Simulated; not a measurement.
Take Pb in the fcc (Cu type) structure (space group Fm-3m, No. 225; a = 5.040 Å; relaxed with 0.1 eV smearing) as the base. Axes: x, y, z lie along the cube axes.

Calculations: PBE (PAW; 420 eV plane waves; without spin-orbit coupling).

Strains are applied to the cell and any free atomic positions relax.

One change was made to it. Results:

| quantity | base | after |
|---|---|---|
| energy relative to the base (free energy F) | 0 meV/atom | +2.0 meV/atom |
| shortest interatomic distance | 356.4 pm | 352.8 pm |

Problem. Which of these changes matches the shifts?
A) uniaxial strain ε_zz = +1.00 %
B) uniaxial strain ε_zz = −2.00 %
C) uniaxial strain ε_zz = −1.50 %
D) uniaxial strain ε_zz = −3.00 %

Solution. B, uniaxial strain ε_zz = −2.00 %. For comparison, the shortest interatomic distance in the other runs: uniaxial strain ε_zz = −1.50 % gives 353.7 pm; uniaxial strain ε_zz = −3.00 % gives 351.1 pm; uniaxial strain ε_zz = +1.00 % gives 356.4 pm.

Whether these cells are dynamically stable was not tested.
